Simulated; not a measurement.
Base system: MoSi$_{2}$ (space group I4/mmm, No. 139; a = 3.190 Å, c = 7.821 Å).

Perturbation: Pb takes the place of Si on all its sites, then cell and atoms are relaxed.

Levels (PAW): PBEsol (420 eV, no spin-orbit coupling); r2SCAN (500 eV, without spin-orbit coupling).

The geometry is relaxed with PBEsol.

* **PBEsol pressure**: 0.0 GPa

With r2SCAN at the same geometry, the pressure goes from zero to 2.6 GPa.

Single points use the geometry relaxed with PBEsol. Their cutoffs differ, which shifts pressures a little. Stability against distortions was not tested. As relaxed here, MoPb2 is a hypothetical phase, not in the database extracts checked. The final runs are not spin-polarised. MoPb2 has a high density of states at the Fermi level and may be magnetic at this level.
